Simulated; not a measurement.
Take LiNbO₂ (space group P6_3/mmc, No. 194; a = 2.892 Å, c = 10.393 Å) as the base.

The change: a hydrostatic pressure of 7.5 GPa.

Levels (PAW): PBEsol (420 eV, no SOC); PBEsol+SOC (420 eV, noncollinear with spin-orbit coupling).

The geometry is relaxed with PBEsol.

```
Item                       Result
--------------------  -----------
PBEsol band gap           1.70 eV
PBEsol gap character  direct at Γ
PBEsol pressure          7.49 GPa
```

With PBEsol+SOC at the same geometry, the band gap drops by 0.05 eV (1.70 eV → 1.65 eV); the gap character stays direct at Γ; the pressure is nearly the same (7.49 GPa against 7.50 GPa).

Single points use the geometry relaxed with PBEsol. The spin-orbit shifts are approximate. Load acts through the strain it causes; cell and atoms are relaxed under it. Whether these cells are dynamically stable was not tested. Competing high-pressure phases were not computed.
